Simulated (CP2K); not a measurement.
Input and output of a self-consistent single point for HfBe2 (P1, 3 atoms in the cell) (CP2K).

Method of the run: LDA (Pade form), GPW, DZVP-MOLOPT-SR-GTH basis, GTH-PADE potentials (GTH_POTENTIALS) (CP2K 2026.2).

The change in words: atoms moved at random. Reference geometry:
```
CELL_PARAMETERS angstrom
      3.77950     0.00000     0.00000
     -1.88975     3.27314     0.00000
      0.00000     0.00000     3.16996
ATOMIC_POSITIONS crystal
  Hf 0.00000 0.00000 0.00000
  Be 0.33333 0.66667 0.50000
  Be 0.66667 0.33333 0.50000
```

Reference input (self-consistent single point, DFT LDA (Pade form), GPW, DZVP-MOLOPT-SR-GTH basis, GTH-PADE potentials (GTH_POTENTIALS)): CUTOFF = 600 Ry; REL_CUTOFF = 40 Ry; SMEAR/METHOD = GAUSSIAN; SIGMA = 0.05 eV; KPOINTS/SCHEME = MONKHORST-PACK 10 10 10; GAMMA_CENTERED = T; XC_FUNCTIONAL = PADE; Hf/BASIS_SET = DZVP-MOLOPT-SR-GTH; Hf/POTENTIAL = GTH-PADE-q12; Be/BASIS_SET = DZVP-MOLOPT-SR-GTH; Be/POTENTIAL = GTH-PADE-q4; METHOD = GPW. This run's input differs from it in these lines:

```diff
@@ -70,5 +70,5 @@
       SCALED
-      Hf       0.00000000     0.00000000     0.00000000
-      Be       0.33333300     0.66666700     0.50000000
-      Be       0.66666700     0.33333300     0.50000000
+      Hf       0.00177400    -0.01000500     0.01795200
+      Be       0.33101600     0.66461600     0.49962600
+      Be       0.66721000     0.34539000     0.48242200
     &END COORD
```

Log, with long lists cut:

```
 SCF WAVEFUNCTION OPTIMIZATION

  Step     Update method      Time    Convergence         Total energy    Change
     1 NoMix/Diag. 0.30E+00      -     1.05669815       -79.4487553836 -7.94E+01
     2 Broy./Diag. 0.30E+00      -     0.02437005       -78.3389591737  1.11E+00
     3 Broy./Diag. 0.30E+00      -     0.08182108       -78.6822747491 -3.43E-01
     4 Broy./Diag. 0.30E+00      -     0.00783671       -78.5942239108  8.81E-02
     5 Broy./Diag. 0.30E+00      -     0.00660869       -78.6069423981 -1.27E-02
     6 Broy./Diag. 0.30E+00      -     0.00131232       -78.6040591130  2.88E-03
   [... 5 lines left out ...]
    12 Broy./Diag. 0.30E+00      -     0.00000210       -78.6078232946 -7.90E-06
    13 Broy./Diag. 0.30E+00      -     0.00000036       -78.6078262845 -2.99E-06
    14 Broy./Diag. 0.30E+00      -     0.00000046       -78.6078282826 -2.00E-06
    15 Broy./Diag. 0.30E+00      -     0.00000004       -78.6078284069 -1.24E-07
  *** SCF run converged in    15 steps ***

  Overlap energy of the core charge distribution:               0.00000000000205
  Self energy of the core charge distribution:               -100.31414793189776
  Core Hamiltonian energy:                                     16.63428993229572
  Hartree energy:                                              16.46518984199325
  Exchange-correlation energy:                                -11.39308534700970
  Smearing free energy correction:                             -0.00007490231289
  Fermi energy:                                                 0.27885075592124

  Total energy:                                               -78.60782840692477
  Total energy (extrapolated to sigma->0):                    -78.60779095576832

                     Mulliken Population Analysis

   [... lines left out ...]

 STRESS| Analytical stress tensor [bar]
 STRESS|                        x                   y                   z
 STRESS|      x       -8.17112797075E+04   4.44911248086E+02   3.07476521815E+03
 STRESS|      y        4.44911248086E+02  -8.09554957097E+04  -4.60496499509E+03
 STRESS|      z        3.07476521815E+03  -4.60496499509E+03  -8.90626254443E+04
 STRESS| 1/3 Trace                                            -8.39098002872E+04
```

The run converged in 15 iterations. Against the reference run the free energy rises by 16.9 meV/atom, the pressure goes from -8.87 to -8.39 GPa and the largest force goes from 0.000 to 0.771 eV/Å.

The starting cell comes from a database of computed structures (which also holds hypothetical and non-ambient phases and stackings), without a prior relaxation at this level. For this run, on top of that: atoms moved at random. Values carry the incompleteness of an atom-centred basis. With a pressure of about -8 GPa the cell is away from its equilibrium volume at this level.

Cost on one core of a shared machine: roughly 90 s.
